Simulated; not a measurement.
## PbSe, response to strain

Base system: PbSe in the rock salt structure (space group Fm-3m, No. 225; a = 6.218 Å). Axes: x, y, z lie along the cube axes.

Strains are applied to the cell and any free atomic positions relax; under biaxial strain the out-of-plane vector relaxes too.

Method: PBE, PAW, cutoff 420 eV, no SOC, earlier PAW set.

Only one of these has no band gap. Which?
(A) tensor shear ε_yz = +0.95 %
(B) strain tensor (xx, yy, zz, yz, xz, xy) = (+0.24, −0.83, +0.23, +0.14, +0.49, −0.50) %
(C) biaxial strain −3.89 %, plane normal [111], relaxed out of plane
(D) biaxial strain −0.55 %, plane normal [111], relaxed out of plane
(E) biaxial strain +0.67 %, plane normal [111], relaxed out of plane

C, biaxial strain −3.89 %, plane normal [111], relaxed out of plane. Computed: tensor shear ε_yz = +0.95 %: 0.36 eV; strain tensor (xx, yy, zz, yz, xz, xy) = (+0.24, −0.83, +0.23, +0.14, +0.49, −0.50) %: 0.34 eV; biaxial strain +0.67 %, plane normal [111], relaxed out of plane: 0.38 eV; biaxial strain −0.55 %, plane normal [111], relaxed out of plane: 0.36 eV; biaxial strain −3.89 %, plane normal [111], relaxed out of plane: zero

A case with no gap was solved on a k-mesh chosen for an insulator, which is coarse for it. With Pb present, leaving out spin-orbit coupling can change the band edges. Whether these cells are dynamically stable was not tested. All final runs are without spin polarisation. A zero or small gap of PbSe under biaxial strain −3.89 %, plane normal [111], relaxed out of plane can be the functional's error rather than a property of the material.
